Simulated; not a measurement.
One structure in several materials: (100) film, 5 layers, bare. Model cells with vacuum, each cut from its own PBE crystal and relaxed in the symmetry of the start; in-plane lattice held, smallest surface cell. Spin was allowed only where a name says so.

Candidates: NaCl (rock salt); AgCl (rock salt); PbSe (rock salt); CaO (rock salt). Scalar-relativistic, no spin-orbit coupling.

Order them by gap (lowest first) at the level PBE.

PbSe (rock salt) (0.76 eV), AgCl (rock salt) (1.0 eV), CaO (rock salt) (2.9 eV), NaCl (rock salt) (5.0 eV)
